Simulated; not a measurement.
## How the smallest direct gap on the k points sampled of Al3BC (P6₃/mmc, No. 194, 10 atoms in the cell; start mp-1228446) moves with the method

No measured value is used here.

```
level (code)                                 value (eV)
-------------------------------------------  ----------
LDA                                       1.64
PBEsol                                    1.61
dielectric-dependent PBEsol hybrid        2.04
HSE06                                     2.33
PBE0                                (withheld)
```

Problem. Some entries are withheld; supply them.

Solution. 
- PBE0, value (eV): 2.99

At these levels the smallest gap is indirect and lower: LDA 0.45, PBEsol 0.39, dielectric-dependent PBEsol hybrid 0.77, HSE06 0.99, PBE0 1.63 eV. Computed values are for a static lattice.  The dielectric-dependent PBEsol hybrid took an exact-exchange fraction of 0.083 (1/ε∞ as computed). Values are at the PBEsol cell. Cutoffs and k meshes differ between the levels. The program's density-functional and Hartree–Fock values are scalar-relativistic unless marked +SOC, with PAW data made under PBE.

A start named mp-… is a Materials Project structure, which need not be a measured phase.
